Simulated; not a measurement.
Pressure series in GaAs

Start from GaAs in the zinc blende structure (space group F-43m, No. 216; a = 5.659 Å).

Cell and atoms are relaxed at each pressure.

Level of theory: PBEsol (PAW, without spin-orbit coupling).

Notes on the quantities. hole mass: degenerate bands, along [100].

| change | hole mass | gap character | volume per atom |
|---|---|---|---|
| base | 0.025, 0.34, 0.34 mₑ (at Γ) | direct at Γ | 22.65 Å³ |
| pressure −2 GPa | – | direct at Γ | 23.37 Å³ |
| pressure −1 GPa | – | direct at Γ | 22.99 Å³ |
| pressure 0.9 GPa | 0.030, 0.34, 0.34 mₑ (at Γ) | direct at Γ | 22.37 Å³ |
| pressure 2.1 GPa | 0.036, 0.33, 0.33 mₑ (at Γ) | direct at Γ | 22.02 Å³ |
| pressure 4.5 GPa | 0.047, 0.32, 0.32 mₑ (at Γ) | direct at Γ | 21.40 Å³ |
| pressure 9 GPa | 0.063, 0.30, 0.30 mₑ (at Γ) | indirect, Γ → Γ–X (87 % along) | 20.45 Å³ |
| pressure 15 GPa | 0.080, 0.28, 0.28 mₑ (at Γ) | indirect, Γ → X | 19.45 Å³ |
| pressure 22.5 GPa | 0.096, 0.27, 0.27 mₑ (at Γ) | indirect, Γ → X | 18.48 Å³ |
| pressure 30 GPa | 0.11, 0.25, 0.25 mₑ (at Γ) | indirect, Γ → X | 17.70 Å³ |

Load acts through the strain it causes; cell and atoms are relaxed under it. Masses are band curvatures over ±0.01 Å⁻¹ around the edge. No phonon test of stability was made. Measured, GaAs leaves this structure (for a Cmcm phase) near 15 GPa (room temperature; as listed in arXiv:1906.07825).
